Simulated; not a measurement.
Subject: the formation energy of InCl (Cmcm) from the elements. Reaction: In (I4/mmm) + 1/2 Cl2 (gas) → InCl (Cmcm). Negative: the products are lower in energy. The value is per atom of the solid.

InCl (Cmcm), 4 atoms in the cell; this is a cell whose start was taken from, or built on, an entry of a structure database, and that this text hasn't matched to a measured one, k-point mesh 8×8×8 on the run's own vectors.
```yaml
crystal:
  lattice:
    - [4.30852, 0.00000, 0.00000]
    - [0.00000, 0.00000, -4.44093]
    - [-2.15426, 6.03148, 0.00000]
  atoms:
    - { symbol: In, position: [0.60920, 0.75000, 0.21839] }
    - { symbol: In, position: [0.39080, 0.25000, 0.78161] }
    - { symbol: Cl, position: [0.15363, 0.25000, 0.30727] }
    - { symbol: Cl, position: [0.84637, 0.75000, 0.69273] }
```

In (I4/mmm), 1 atom in the cell, k-point mesh 24×24×24 on the run's own vectors. Conventional cell: a = 3.3743 Å, b = 3.3743 Å, c = 4.5822 Å, α = 90.00°, β = 90.00°, γ = 90.00°.

An isolated Cl2 molecule (singlet) in a box of 11 × 11 × 14 Å.

All numbers come from an electronic-structure code, plane waves with PAW, the program's default PAW set, cutoff 500 eV. The structures are at rest with PBE+D3(BJ); other levels are single points on them. Neutral cells; Fermi-Dirac smearing of at most 0.10 eV in the solids, energies taken to zero width. The lattices are those relaxed with PBE+D3(BJ), so at other levels the solids can be strained. A dispersion term (D3(BJ), or D4 for r2SCAN) was computed beside these levels and is taken off wherever the name lacks it. Nuclei at rest; no vibrational terms. Spin-orbit coupling is left out.

### Question
Give the value at the level r2SCAN.

### Answer
-0.97 eV/atom, for In (I4/mmm) + 1/2 Cl2 (gas) → InCl (Cmcm).
